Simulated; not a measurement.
Consider the formation energy of Ti3CuC2 (P6₃/mmc) from the elements. Reaction: 2 C (graphite) + Cu (fcc) + 3 Ti (hcp) → Ti3CuC2 (P6₃/mmc). The sign is products less reactants. The value is per atom of the solid.

Ti3CuC2 (P6₃/mmc), 12 atoms in the cell; this is a structure built by hand that this text hasn't matched to a measured one; spin state with PBE: run without spin, k-point mesh 12×12×2 on the run's own vectors.
```yaml
crystal:
  lattice:
    - [3.03075, 0.00000, 0.00000]
    - [-1.51538, 2.62471, 0.00000]
    - [0.00000, 0.00000, 17.62738]
  atoms:
    - { symbol: Ti, position: [0.66667, 0.33333, 0.36481] }
    - { symbol: Ti, position: [0.33333, 0.66667, 0.63519] }
    - { symbol: Ti, position: [0.33333, 0.66667, 0.86481] }
    - { symbol: Ti, position: [0.66667, 0.33333, 0.13519] }
    - { symbol: Ti, position: [0.00000, 0.00000, 0.50000] }
    - { symbol: Ti, position: [0.00000, 0.00000, 0.00000] }
    - { symbol: Cu, position: [0.00000, 0.00000, 0.75000] }
    - { symbol: Cu, position: [0.00000, 0.00000, 0.25000] }
    - { symbol: C, position: [0.33333, 0.66667, 0.42718] }
    - { symbol: C, position: [0.66667, 0.33333, 0.57282] }
    - { symbol: C, position: [0.66667, 0.33333, 0.92718] }
    - { symbol: C, position: [0.33333, 0.66667, 0.07282] }
```

C (graphite, P6₃/mmc), 4 atoms in the cell, k-point mesh 18×18×6 on the run's own vectors. Conventional cell: a = b = 2.4650 Å, c = 6.7411 Å, α = β = 90.00°, γ = 120.00°.

Cu (fcc, Fm-3m), 1 atom in the cell; spin state with PBE: run without spin, k-point mesh 28×28×28 on the run's own vectors. Conventional cell: a = 3.5623 Å, b = 3.5623 Å, c = 3.5623 Å, α = 90.00°, β = 90.00°, γ = 90.00°.

Ti (hcp, P6₃/mmc), 2 atoms in the cell; spin state with PBE: run without spin, k-point mesh 24×24×14 on the run's own vectors. Conventional cell: a = 2.8867 Å, b = 2.8867 Å, c = 4.5767 Å, α = 90.00°, β = 90.00°, γ = 120.00°.

Plane-wave PAW calculations with the program, its PAW set soft_1, cutoff 420 eV, 500 eV for r2SCAN. The structures are at rest with PBE+D3(BJ); other levels are single points on them. Neutral cells; Fermi-Dirac smearing of at most 0.10 eV in the solids, energies taken to zero width. The lattices are those relaxed with PBE+D3(BJ), so at other levels the solids can be strained, which adds to the spread. A dispersion term (D3(BJ), or D4 for r2SCAN) was computed beside these levels and is taken off wherever the name lacks it. Nuclei at rest; no vibrational terms. Cells are local rest points, mostly with their start's symmetry.

Q: What is the computed value (r2SCAN)?

A: -0.67 eV/atom, for 2 C (graphite) + Cu (fcc) + 3 Ti (hcp) → Ti3CuC2 (P6₃/mmc).

Q: List the value at the remaining levels and say how far they part.

A: 
```csv
Functional,value (eV/atom),less r2SCAN
PBE,-0.59,0.08
r2SCAN+D4,-0.69,-0.02
```

The levels span 0.10 eV/atom, from r2SCAN+D4 (-0.69) to PBE (-0.59).
